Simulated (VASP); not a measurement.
AlN: transverse stress against strain

AlN (zinc blende, F-43m, 10.656 Å³/atom and stress up to 0.12 GPa in the relaxed cell, cube axes along x, y and z) under an equal strain ε along x and y, with z held. PBE in VASP (plane waves, PAW), 600 eV, 12×12×12 Γ-centred mesh, Gaussian smearing 0.05 eV; ions are relaxed, or left where forces stay under 0.02 eV/Å, within the symmetry of each cell. Stress is positive for a compressed cell.

Here s stands for strain and y for stress zz.

```csv
strain (%),stress zz (GPa)
-3.00,?
-1.50,4.71
-1.00,3.02
-0.50,1.41
0.00,-0.12
0.50,-1.58
1.00,-2.97
1.50,-4.29
```

Task: Using a straight line, estimate the missing y at s = -3.00 from the other rows, showing the fit.

Result: Means: s 0, y 0.026. About the means, the sum of products is -20.985 and the sum of squares of s is 7.0000; the slope is their ratio. Least squares gives y = 0.026 - 2.9979·s. Residuals (row less fit): 0.187, -0.004, -0.115, -0.146, -0.107, 0.002, 0.181; standard error 0.151 (degrees of freedom: 5). The slope gives the elastic constant 2C12 = 300 ± 6 GPa (± standard error of the fit, which holds the terms cut off). At the withheld row, y = 0.026 - 2.9979 × (-3.0) = 9.020 GPa. The calculation gives 10.26 GPa, 1.240 GPa above the prediction (8.5 % of the range of y in the table). The row lies outside the fitted rows, so this is an extrapolation. From the scatter of the fitted rows alone, a prediction at this place has a standard error of 0.235 GPa, so the miss is 5.3 times that.

A polynomial of degree 2 through the 12 other runs of the series gives 10.20 there, so most of the miss is curvature that the fit leaves out. AlN is here a metastable form; wurtzite is the usual one. Rows are the converged runs of the series near zero and its far end, less any whose ions stayed unrelaxed beside relaxed ones; series whose fitted rows scatter by over a few per cent of the range, as at a crossing or softening among them, aren't shown in this form. Most that stay on the fit to the last digits aren't either.
